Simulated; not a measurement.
Abridged output:

```
Pseudopotential: Nb, paw, valence charge 13
Pseudopotential: P, paw, valence charge 5
Crystal: 2 atoms, lattice volume = 32.089 Å³
Basis set: ecut = 420 eV, 635 PW (Γ), exchange–correlation on 48×48×48 points (8 copies of the dense FFT grid, shifted against one another)
Bands: 13, of which v1, the nominal top of the filled ones, is band 9 counted from 1 (8 counted from 0)
Symmetry: 12 space group operations
k-points: 240 of 3584 (time reversal used)
Functional: x = pbe(κ = 0.804, μ = 0.2195149727645171), c = pbe(β = 0.06672455060314922)
SCF iter   1: F=—  HF=-5310.015999 eV  |F-HF|=—  |Δ(HF+E_count)|=         —  Δρ=8.39e-3  dr2=1.93e-2  ethr=1.77e-3  ⟨swp⟩=5.4  Hψ=19100  notcnv=0
SCF iter   2: F=—  HF=-5310.015391 eV  |F-HF|=—  |Δ(HF+E_count)|=   6.08e-4  Δρ=5.24e-3  dr2=9.41e-3  ethr=1.07e-4  ⟨swp⟩=1.0  Hψ=5044  notcnv=0
SCF 1 converged in 7 iterations: F = -5310.014249 eV  dr2 = 1.97e-11
SCF converged after 7 iterations
Free energy (F): -5310.014249 eV
Internal energy: -5310.010298 eV  (E = F + TS)
E sigma→0 (E₀):  -5310.012274 eV
Entropy (-TS):   -0.003950 eV (-1.975 meV/atom)
Fermi energy:    14.735865 eV
--- Forces (eV/Å), atoms counted from 1 ---
  atom   1  Nb     0.00000000     0.00000000     0.00000000
  atom   2  P     -0.00000000     0.00000000     0.00000000
--- Stress (GPa, compression-positive) ---
       -0.000933      -0.000000       0.000000
       -0.000000      -0.000933       0.000000
        0.000000       0.000000       0.000298
  P = ⅓ Tr σ = -0.0005 GPa (-0.005 kbar)
```

Task: What was computed, and what are the main results?

Result: NbP (space group P-6m2, No. 187; a hypothetical phase, not in the database extracts checked), 2 atoms in the cell, with PBE/PAW, no SOC. The last SCF converged to F = -5310.014249 eV, or -2655.0071 eV per atom, at a pressure of 0.00 GPa. The total energy compares only with runs of the same code, potentials and settings.

Relaxations started from symmetric cells, and stability against distortions was not tested. All final runs are without spin polarisation. The cell is MoP, after this change: Mo → Nb; the result is a hypothetical phase, not in the database extracts checked.
